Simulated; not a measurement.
Si vacancy + Si vacancy + Mg interstitial (silicon host)

The numbers are results of PBE, PAW (plane waves to 420 eV), not measurements. A 2×2×2 supercell of 64 sites was used; the energies come from a 2×2×2 shifted sampling of its zone. Sites at the start: the Si site; Si 2.37 Å away; midway between the emptied sites. Finite-size correction: monopole term and site-potential alignment. Dielectric constants: PBE linear response of the host. Host gap at this level: 0.61 eV. These values are not converged in cell size to better than tenths of an eV. The semilocal functional narrows the gap, so deep levels can fall outside it. Spin–orbit coupling is left out. Each state is the lowest found from its start.

Formation energies E_f are given with the Fermi level at the valence-band maximum. Chemical conditions: impurity bounded by its compound with the host (Δμ(Si) = 0.00 eV, Δμ(Mg) = -0.24 eV, bounded by antifluorite Mg2Si; only phases computed here count, gases as isolated molecules at 0 K). Reference phases: Mg: hcp Mg, Si: silicon.

```json
[
 {"charge": "+1†", "moment (μB)": "quenched", "point group": "–", "largest move off a lattice site (Å)": "0.06", "image correction with alignment (eV)": "-0.11", "E_f, impurity bounded by its compound with the host (eV)": "–"},
 {"charge": "0", "moment (μB)": "not spin-polarised", "point group": "D3d", "largest move off a lattice site (Å)": "0.09", "image correction with alignment (eV)": "0.00", "E_f, impurity bounded by its compound with the host (eV)": "3.59"},
 {"charge": "−1†", "moment (μB)": "fractional", "point group": "–", "largest move off a lattice site (Å)": "0.13", "image correction with alignment (eV)": "0.32", "E_f, impurity bounded by its compound with the host (eV)": "–"},
 {"charge": "−2†", "moment (μB)": "not spin-polarised", "point group": "–", "largest move off a lattice site (Å)": "0.16", "image correction with alignment (eV)": "0.85", "E_f, impurity bounded by its compound with the host (eV)": "–"}
]
```

† Not settled in this cell, so no level is given: charge +1: a level filled in part, carriers not clearly localised, level within 0.1 eV of a band edge or past it; charge −1: fractional moment, a level filled in part, carriers not clearly localised; charge −2: a level filled in part, carriers not clearly localised, level within 0.1 eV of a band edge or past it.

Point groups are those of the whole cell at tolerances of 0.03 and 0.1 Å ("near" where only the looser one holds); none is given for unsettled states.

Starting moments that weren't kept: charge +1 began with 1 μB and ended with 0.0; charge −1 began with 1 μB and ended with 0.3.

Flagged in the runs: a strain field that reaches the edge of the cell.

All states together cost about 90 core-minutes (a rough figure).
